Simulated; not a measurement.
HgF (I4/mmm, No. 139; cell taken from a computed entry), treated with r²SCAN+rVV10 (plane waves, PAW).

Run with plane-wave cutoff 560 eV, 14×14×14 k mesh, Fermi–Dirac smearing 0.01 eV, scalar-relativistic PAW data made under PBE.

Cell (relaxed at this level):

```xyz
4
Lattice="-1.7970 1.7970 5.5066 1.7970 -1.7970 5.5066 1.7970 1.7970 -5.5066" Properties=species:S:1:pos:R:3 pbc="T T T"
Hg     0.0000     0.0000     9.7485
Hg     0.0000     0.0000     1.2648
F      0.0000     0.0000     7.5927
F      0.0000     0.0000     3.4205
```

Question: What does this level give for the band gap and Γ–Γ gap?

Answer: 
- band gap: 1.56 eV (on the SCF k mesh)
- Γ–Γ gap: 6.52 eV

Note: the relaxation could not lower the start's symmetry, so the cell can be a saddle point above a distorted one.

Spin–orbit coupling is not included.

It cost very roughly 8 core-minutes of CPU time.
